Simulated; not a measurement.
The reference is TiN in the rock salt structure (space group Fm-3m, No. 225; a = 4.247 Å; relaxed with 0.1 eV smearing). Axes: x, y, z lie along the cube axes.

All numbers come from an electronic-structure code, PBE, PAW, cutoff 420 eV, no spin-orbit coupling, earlier PAW set.

Modification: uniaxial strain ε_zz = −4.01 %, all other strain components held at zero; the atoms relax in the strained cell.

Problem. Predict the stress tensor and what it implies for the stiffness.

Solution. Stress of the strained cell less that of the base (GPa, compression positive):
```
    5.5     0.0     0.0
    0.0     5.5     0.0
    0.0     0.0    29.5
```

Then −Δσ_ii/ε with ε = -0.0401 gives secant stiffness values (nonlinear terms included at this strain): C33 ≈ 735 GPa, C13 ≈ 138 GPa and C23 ≈ 138 GPa.

As a check, the harmonic strain energy −½ V₀ Δσ:ε is 35 meV/atom; the computed energy rise is 33 meV/atom.

No phonon test of stability was made. All final runs are without spin polarisation.
